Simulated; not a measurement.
**AgSbTe2 (R-3m, No. 166, 4 atoms in the cell; start mp-12360)**

Level of theory: PBEsol (plane waves, PAW).

Settings: plane-wave cutoff 500 eV, 10×10×10 k mesh, Fermi–Dirac smearing 0.05 eV, no spin polarisation, scalar-relativistic PAW data made under PBE.

Cell (relaxed at this level):

```xyz
4
Lattice="2.1392 1.2351 6.7972 -2.1392 1.2351 6.7972 0.0000 -2.4701 6.7972" Properties=species:S:1:pos:R:3 pbc="T T T"
Ag     0.0000     0.0000    10.1958
Sb     0.0000     0.0000     0.0000
Te     0.0000     0.0000     4.9766
Te     0.0000     0.0000    15.4150
```

```
Item      Value
--------  -----
band gap   none
```

Note: the relaxation could not lower the start's symmetry, so the cell can be a saddle point above a distorted one.

Spin–orbit coupling is not included.

Static lattice: no zero-point or thermal effects.

The result took about 4 core-minutes (a rough figure).

A start named mp-… is a Materials Project structure, which need not be a measured phase.

The program is a code for electronic structure.
